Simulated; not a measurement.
Consider the following.

```
CELL_PARAMETERS angstrom
      0.00891     2.28594     2.25621
      2.28594     0.00891     2.25621
      2.29484     2.29484     0.00000
ATOMIC_POSITIONS crystal
  Zn 0.99906 0.99906 0.00094
  O  0.75094 0.75094 0.74906
```

All values below come from PBEsol with spin-orbit coupling, rigid bands (plane waves, PAW). Condition of this run: uniaxial stress along [110] of -1 GPa (compression positive) (the target of the relaxation). Cell: cell and atoms relaxed with PBEsol, then loaded as said.

Question: What conductivity effective mass do dilute electrons have at 300 K?

Answer: 0.139 (x), 0.139 (y), 0.133 (z) mₑ.

Question: Predict the hole conductivity mass (n e² τ/σ) at 300 K, by direction if it differs.

Answer: 1.72 (x), 1.72 (y), 1.64 (z) mₑ, from the diagonal of σ along the cubic axes. x and y are not principal axes under this load: within the xy plane, holes are heavier along [110] than along [1-10].

Question: And the band gap?

Answer: 0.56 eV at this level; semilocal functionals usually fall short of the measured gap.

Rigid bands, one relaxation time for all states, no polarons.

This is zincblende ZnO, whose cubic symmetry the load lowers to Imm2. The form stable at room temperature and pressure is wurtzite (space group No. 186).
